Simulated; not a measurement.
Se vacancy (broken-bond start) in zinc-blende ZnSe (start: the Se site; a neighbour pushed 0.95 Å away from the vacancy; 64-site cell, 2×2×2 shifted sampling). Calculation: PBE, PAW (plane waves to 420 eV). Total energies of the localised charge states, counted from that of charge +2, and their corrections (point charge with alignment for the charged cells; both terms vanish at charge 0, so the small value there is no image correction); the host's valence-band maximum lies at 6.305 eV on the cells' energy zero and its gap is 1.15 eV.

```json
[
 {"charge": "+2", "moment (μB)": "not spin-polarised", "E − E(first) (eV)": "0.000", "correction (eV)": "0.155"},
 {"charge": "+1", "moment (μB)": "1.0", "E − E(first) (eV)": "7.971", "correction (eV)": "-0.063"},
 {"charge": "0", "moment (μB)": "not spin-polarised", "E − E(first) (eV)": "14.737", "correction (eV)": "0.016"}
]
```

Problem. Derive the transition levels above the valence-band maximum and say which of them are thermodynamic.

Solution. A level is the Fermi energy at which two charges have equal formation energy: ε(q/q′) = [E(q′) + corr(q′) − E(q) − corr(q)] / (q − q′) − E_VBM.
ε(+2/+1) = [(7.971 + -0.063) − (0.000 + 0.155)] / 1 − 6.305 = 1.45 eV
ε(+1/0) = [(14.737 + 0.016) − (7.971 + -0.063)] / 1 − 6.305 = 0.54 eV
Charge +1 lies above the lower envelope where its neighbours cross, so the level that counts is ε(+2/0) = [(14.737 + 0.016) − (0.000 + 0.155)] / 2 − 6.305 = 0.99 eV.
Thermodynamic levels at least 0.1 eV inside the gap: (+2/0) at 0.99 eV. They hold to tenths of an eV in this cell. Charges with a result: +2, +1, 0. Others weren't obtained, and one of them could lie lower, also by skipping a charge. The geometries come from one start. Flagged in the runs: a strain field that reaches the edge of the cell.
